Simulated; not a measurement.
zinc blende InP, (001) cell, strained to GaP (held in plane at the lattice of GaP): strain -7.59 and -7.59 % in plane, +7.70 % along the normal after relaxing.

```
CELL_PARAMETERS angstrom
      3.89389     0.00000     0.00000
      0.00000     3.89389     0.00000
      0.00000     0.00000     6.41780
ATOMIC_POSITIONS crystal
  In 0.00000 0.00000 0.00000
  P  0.50000 0.00000 0.25000
  In 0.50000 0.50000 0.50000
  P  0.00000 0.50000 0.75000
```

Methods: PBE (plane waves to 420 eV, PAW); r2SCAN (plane waves to 500 eV, PAW); PBE with spin-orbit coupling (plane waves to 420 eV, PAW); HSE06 (plane waves to 420 eV, PAW); HSE06 with spin-orbit coupling (plane waves to 420 eV, PAW). Geometries and values that name no level are of the first. Values not marked SOC have no spin–orbit coupling; PBE gaps are too small against experiment. Its k-point mesh 8×8×5, Fermi–Dirac width 0.01 eV. HSE06 ran on meshes of its own (5×5×3, 4×4×3); its edges and gaps are taken over the mesh and over extra points off it, mostly where PBE has its edges.

All levels ran on one geometry.

| level | mesh | gap (eV) | valence edge over the mean potential (eV) | conduction edge (eV) |
|---|---|---|---|---|
| PBE | 8×8×5 | 0.44 | 4.29 | 4.73 |
| r2SCAN | 8×8×5 | 0.88 | 4.13 | 5.01 |
| HSE06 | 5×5×3 | 1.22 | 3.89 | 5.11 |
| PBE+SOC | 8×8×5 | 0.42 | 4.31 | 4.73 |
| HSE06+SOC | 4×4×3 | 1.20 | 3.92 | 5.12 |
